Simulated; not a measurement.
A stack in vacuum: Pt-slab (2×2, four close-packed atomic layers) on MoS2 (√3×√3), the two lattices turned by 30° to each other, started with no shift (MoS2 trigonal-prismatic (1H); layers strained to one cell); the local minimum reached from a spacing of 2.9 Å, and another start can end elsewhere.

The numbers are results of PBE+D3(BJ) (plane waves to 420 eV, PAW), not measurements. No spin–orbit coupling; the runs are not spin-polarised. Its k-point mesh 9×9×1, Fermi–Dirac width 0.05 eV. A dipole correction is on.

Predict its spacing, binding and band alignment.


* **gap between facing atomic planes**: 2.33 Å
* **step of the vacuum level across the stack (top less bottom)**: +0.79 eV
* **in-plane strain of Pt-slab against the same thin slab relaxed alone**: +0.9 %
* **interaction energy of the frozen layers**: -89.6 meV/Å²
* **interaction energy without the D3 term at this geometry**: -8.2 meV/Å²
* **work functions of the lower and upper faces**: 4.95 and 5.74 eV
* **estimate of the barrier from a rigid shift of the sheet's edges**: withheld, since binding this strong or this close can mix the sheet's bands with the metal's
* **work function of the free Pt-slab face**: 5.70 eV
* **electron barrier by the Schottky–Mott rule, from the layers frozen as in the stack**: 1.58 eV
